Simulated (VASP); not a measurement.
# MgF2: band gap against strain

MgF2 (rutile, P4_2/mnm, 10.889 Å³/atom and stress up to 0.12 GPa in the relaxed cell, c along z) under an equal strain ε along all three axes. PBEsol in VASP (plane waves, PAW), 600 eV, 8×8×10 Γ-centred mesh, Gaussian smearing 0.05 eV; ions are relaxed, or left where forces stay under 0.02 eV/Å, within the symmetry of each cell. Gaps are the smallest on the run's k-mesh, which can miss an edge that lies off it, without spin-orbit coupling; in all rows the valence edge lies at Γ and the conduction edge at Γ.

Here s stands for strain and Eg for gap.

```csv
strain (%),gap (eV)
-3.00,?
-1.50,7.230
-1.00,7.125
-0.50,7.022
0.00,6.920
```

Fit Eg of the 4 rows that show it with a straight line. Means: s -0.75000, Eg 7.0743. About the means, the sum of products is -0.25825 and the sum of squares of s is 1.2500; the slope is their ratio. Least squares gives Eg = 6.9193 - 0.20660·s. Residuals (row less fit): 0.0008, -0.0009, -0.0006, 0.0007; standard error 0.0011 (degrees of freedom: 2). Over these rows the gap moves by -20.66 ± 0.10 eV per unit strain, or -6.9 eV per unit of ln V.

Task: What does the fit predict for Eg at s = -3.00, and how far is the calculated value from it?

Result: Eg = 6.9193 - 0.20660 × (-3.0) = 7.5391 eV. The calculation gives 7.559 eV, 0.0199 eV above the prediction (3.1 % of the range of Eg in the table). The row lies outside the fitted rows, so this is an extrapolation. From the scatter of the fitted rows alone, a prediction at this place has a standard error of 0.0025 eV, so the miss is 8.0 times that.

A polynomial of degree 2 through the 6 other runs of the series gives 7.558 there, so most of the miss is curvature that the fit leaves out. Other structures, which can take over under pressure, weren't tried. Rows are the converged runs of the series near zero and its far end, less any whose ions stayed unrelaxed beside relaxed ones; series whose fitted rows scatter by over a few per cent of the range, as at a crossing or softening among them, aren't shown in this form. Most that stay on the fit to the last digits aren't either.
